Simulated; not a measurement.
# KZnF3, response to strain

Base system: KZnF3 in the cubic perovskite structure (space group Pm-3m, No. 221; a = 4.1275 Å).

Strains are applied to the cell and any free atomic positions relax.

The values are results of an electronic-structure code, PBE, PAW, cutoff 420 eV, without spin-orbit coupling, not measurements.

```
isotropic strain (%)  band gap (eV)
--------------------  -------------
0                              3.71
0.6                               ?
1.2                            3.62
1.8                            3.57
2.4                            3.53
3                              3.48
```

Fit E_g = E₀ + Dε (ε in %) to the rows shown and predict the withheld row.

Least squares on the printed values gives E₀ = 3.71 eV, D = -76.4 meV per % of strain (largest residual 0.00 eV); this predicts 3.66 eV, and the run gives 3.67 eV, in agreement.

Stability against distortions was not tested. Many cubic perovskites are stable only at high temperature; tilts and polar distortions were not tested.
